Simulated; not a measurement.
Starting geometry of a relaxation of a model of amorphous Hf$_{10}$Al$_{10}$O$_{35}$, as a machine-learned potential (CHGNet) left it. It is a model cell: composition and starting density were chosen by hand, and all elements were melted together.

```
CELL_PARAMETERS angstrom
      8.74282     0.00000     0.00000
      0.00000     8.74282     0.00000
      0.00000     0.00000     8.74282
ATOMIC_POSITIONS crystal
  Hf 0.07138 0.97753 0.00213
  Hf 0.82470 0.01699 0.37259
  Hf 0.16303 0.81346 0.59368
  Hf 0.84020 0.33559 0.04703
  Hf 0.46254 0.60724 0.04248
  Hf 0.87450 0.70394 0.11837
  Hf 0.67141 0.55926 0.38581
  Hf 0.01860 0.45209 0.51660
  Hf 0.82675 0.82775 0.70408
  Hf 0.60816 0.38171 0.70120
  Al 0.44875 0.00276 0.94893
  Al 0.51314 0.01178 0.58451
  Al 0.12228 0.59507 0.88011
  Al 0.25168 0.19008 0.69732
  Al 0.15785 0.15342 0.37439
  Al 0.34167 0.49838 0.40376
  Al 0.25083 0.24895 0.04455
  Al 0.47682 0.70180 0.68499
  Al 0.55069 0.20501 0.23917
  Al 0.48985 0.84242 0.30149
  O  0.46574 0.18215 0.05743
  O  0.89448 0.54372 0.31396
  O  0.03106 0.93648 0.77849
  O  0.51339 0.37576 0.33284
  O  0.71978 0.01033 0.58809
  O  0.28089 0.45691 0.00858
  O  0.99803 0.63870 0.69666
  O  0.67671 0.69451 0.59220
  O  0.79081 0.80025 0.92929
  O  0.96254 0.86784 0.49277
  O  0.51131 0.91104 0.77753
  O  0.96575 0.18834 0.42303
  O  0.20425 0.35055 0.38097
  O  0.55030 0.56662 0.83634
  O  0.45863 0.20367 0.66144
  O  0.17815 0.62026 0.46215
  O  0.21618 0.09150 0.19079
  O  0.72807 0.28662 0.86555
  O  0.45139 0.84878 0.08498
  O  0.03685 0.22367 0.01504
  O  0.13286 0.35044 0.69352
  O  0.52815 0.04215 0.36052
  O  0.26675 0.09658 0.88507
  O  0.45944 0.52053 0.56879
  O  0.69416 0.78912 0.29606
  O  0.10826 0.75093 0.03253
  O  0.41170 0.83256 0.51610
  O  0.77628 0.41369 0.55315
  O  0.27929 0.69774 0.77436
  O  0.43309 0.64110 0.28138
  O  0.92906 0.93156 0.17752
  O  0.74925 0.19383 0.21036
  O  0.67323 0.53604 0.11856
  O  0.22604 0.05601 0.54461
  O  0.95640 0.52197 0.98648
```

Computed with PBE, scalar-relativistic without spin-orbit coupling (plane waves to 420 eV, PAW). Sampling: one k-point at (1/4, 1/4, 1/4); Fermi-Dirac width 0.02 eV; no spin polarisation. The cell may change its volume and shape.

Cut-offs for bonds: Hf-Hf 3.34 Å, Hf-Al 3.00 Å, Hf-O 2.54 Å, Al-Al 2.66 Å, Al-O 2.40 Å, O-O 1.58 Å. Two cations that share two anions don't count as bonded, nor two that share one unless they lie closer than Hf-Hf 3.25 Å, Hf-Al 2.92 Å, Al-Al 2.59 Å.

### Question
What does the relaxation do?

### Answer
The energy falls by 12 meV/atom in 12 steps, and the largest force component goes from 0.43 to 0.011 eV/Å. The run converged. The volume changes by -1.9 %, to 655.8 Å³ (the energy change holds a step of up to some meV/atom where a fresh plane-wave basis is taken at the new cell). Stress components of up to 0.0 GPa stay. Mean coordination at one set of cut-offs (metal atoms count anions alone where O, N, F or Cl are present): Hf 6.20 to 6.20, Al 4.70 to 4.80, O 3.11 to 3.14.

### Question
Which 6 atoms move most, and how (Å, apart from the cell's own change and a common shift)?

### Answer

| atom | dx | dy | dz |
|---|---|---|---|
| O41 | 0.08 | 0.25 | 0.18 |
| Al13 | -0.03 | -0.22 | -0.19 |
| O25 | -0.02 | 0.20 | 0.03 |
| O46 | -0.03 | -0.15 | -0.09 |
| O38 | 0.03 | -0.17 | 0.00 |
| O40 | 0.05 | -0.02 | 0.16 |
